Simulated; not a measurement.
Band offset of CdS/CdSe (11-20) on CdSe by the potential line-up, from a (11-20) superlattice of 7 layers of CdS and 7 of CdSe (both in the wurtzite type), in-plane lattice that of CdSe; the cell holds Cd28S14Se14. The bulk edges of CdS are likewise those of CdS stretched in plane to CdSe and relaxed along the normal, not of free CdS. Offsets are the edge of CdSe less that of CdS.

Computed with PBE (plane waves to 420 eV, PAW). Scalar-relativistic, without spin–orbit coupling; PBE gaps are too small against experiment. Its k-point mesh 3×4×1, Fermi–Dirac width 0.01 eV.

```
quantity (eV)                                        CdS   CdSe
-------------------------------------------------  -----  -----
valence edge over the bulk's mean potential (PBE)  0.729  0.344
conduction edge over the same (PBE)                1.449  0.887
```

In the superlattice the mean electrostatic potential energy in CdSe lies +0.579 eV against that in CdS (PBE).

Work out the offsets.

Valence: 0.344 − (0.729) + (+0.579) = +0.19 eV. Conduction: 0.887 − (1.449) + (+0.579) = +0.02 eV.
